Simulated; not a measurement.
Reference: Li$_{3}$InCl$_{6}$ (Fm-3m), PBEsol, rigid bands (plane waves, PAW, scalar-relativistic); axes and stresses refer to this cell.

```xyz
10
Lattice="0.0000 4.9312 4.9312 4.9312 0.0000 4.9312 4.9312 4.9312 0.0000" Properties=species:S:1:pos:R:3 pbc="T T T"
Li     7.3969     7.3969     7.3969
Li     2.4656     2.4656     2.4656
Li     4.9312     4.9312     4.9312
In     0.0000     0.0000     0.0000
Cl     2.4827     4.9312     4.9312
Cl     7.3798     4.9312     4.9312
Cl     4.9312     2.4827     4.9312
Cl     4.9312     7.3798     4.9312
Cl     4.9312     4.9312     2.4827
Cl     4.9312     4.9312     7.3798
```

- Seebeck coefficient, p-type 1e19 cm⁻³: 529 μV/K
- electron conductivity mass: 0.53 mₑ
- hole conductivity mass: 1.75 mₑ

### Question
Change: functional r2SCAN on the same cell. What happens to Seebeck coefficient, p-type 1e19 cm⁻³, electron conductivity mass, hole conductivity mass?

### Answer
Seebeck coefficient, p-type 1e19 cm⁻³ moves little, to 530 μV/K; electron conductivity mass rises to 0.60 mₑ; hole conductivity mass moves little, to 1.74 mₑ.

Masses are for dilute carriers at 300 K, harmonic means over directions unless an axis is named. Seebeck coefficients are for the stated density at 300 K, with one relaxation time for all states and whether or not that doping can be reached. Spin-orbit coupling is left out; it is weak in the chlorine 3p states at the valence-band top, but can still shift hole values somewhat.

Computed structure with no diffraction record at hand here (it may be known, metastable or hypothetical): Li3InCl6 (Fm-3m).
